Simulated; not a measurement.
# MgO, element substitutions

Base system: MgO in the rock salt structure (space group Fm-3m, No. 225; a = 4.2149 Å).

Each row replaces one element on all its sites; cell and atoms are relaxed.

Calculations: DFT with PBEsol, PAW potentials and a 420 eV plane-wave cutoff, spin-orbit coupling left out, earlier PAW set.

```json
[
 {"case": "base", "band gap": "4.62 eV", "lattice parameter a": "4.215 Å"},
 {"case": "Mg → Ca", "band gap": "3.54 eV", "lattice parameter a": "4.767 Å"},
 {"case": "Mg → Sr", "band gap": "[?]", "lattice parameter a": "[?]"},
 {"case": "O → F", "band gap": "zero", "lattice parameter a": "4.860 Å"}
]
```

Q: Complete the table.

A: 
- Mg → Sr, band gap: 3.20 eV
- Mg → Sr, lattice parameter a: 5.123 Å

No phonon test of stability was made. As relaxed here, MgF is a hypothetical phase, not in the database extracts checked. All final runs are without spin polarisation. An odd electron count without spin: MgF.
